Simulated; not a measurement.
One structure in several materials: (110) film, 6 layers, bare, biaxial strain -1.5 %. Model cells with vacuum, each cut from its own PBE crystal and relaxed in the symmetry of the start; in-plane lattice held, smallest surface cell. Spin was allowed only where a name says so.

Candidates: SiC (zinc blende, 3C); ZnS (zinc blende); GaSb (zinc blende); CdSe (zinc blende, the less common polytype). No spin-orbit coupling.

### Question
Put the candidates in order of gap, lowest first, for the program with PBE.

### Answer
GaSb (zinc blende) (0.36 eV), SiC (zinc blende, 3C) (0.51 eV), CdSe (zinc blende, the less common polytype) (1.1 eV), ZnS (zinc blende) (2.3 eV)
